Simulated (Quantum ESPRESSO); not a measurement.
**A short convergence ladder for ZnS (R3m, 2 atoms in the cell)**

```
CELL_PARAMETERS angstrom
      1.92229    -1.10983     3.13908
      0.00000     2.21967     3.13908
     -1.92229    -1.10983     3.13908
ATOMIC_POSITIONS crystal
  Zn 0.00531 0.00531 0.00531
  S  0.25000 0.25000 0.25000
```

Base method: PBE, GBRV 1.5 ultrasoft (PBE) pseudopotentials (plane waves; Quantum ESPRESSO 7.5).

Base settings: ecutwfc = 50 Ry; ecutrho = 250 Ry; occupations = smearing; smearing = fermi-dirac; degauss = 0.00147 Ry; potentials = {Zn: zn_pbe_v1.uspp.F.UPF, S: s_pbe_v1.4.uspp.F.UPF}; K_POINTS = automatic 6 6 6 0 0 0; conv_thr = 1e-10 Ry; mixing_beta = 0.7.

**The width of Fermi-Dirac smearing**

The mesh stays at the base's, so the ladder's end is converged at best in this setting alone.

Only quantities that move along the ladder and can be compared are tabulated.

| degauss | free energy less the last step's (meV/atom) | pressure (GPa) | largest difference of a force vector from the last step's (eV/Å) |
|---|---|---|---|
| 0.073499 Ry | -201.76 | 2.88 | 0.022 |
| 0.036749 Ry | -9.10 | 0.39 | 0.003 |
| 0.0147 Ry | -0.04 | 0.17 | 0.000 |
| 0.0073499 Ry | 0.00 | 0.16 | 0.000 |

Widest degauss that holds the forces within 0.005 eV/Å of the last step, with all finer ones: 0.036749 Ry; the step before is off by 0.022 eV/Å.

Widest degauss that holds the pressure within 0.05 GPa of the last step, with all finer ones: 0.0147 Ry; the step before is off by 0.23 GPa.

Widest degauss that holds the free energy within 2 meV/atom of the last step, with all finer ones: 0.0147 Ry; the step before is off by 9.1 meV/atom.

On the base run: the starting cell has typed, rounded lattice constants, without a prior relaxation at this level. Its lattice was rescaled by up to half a per cent. One atom was moved a little off its site on purpose.
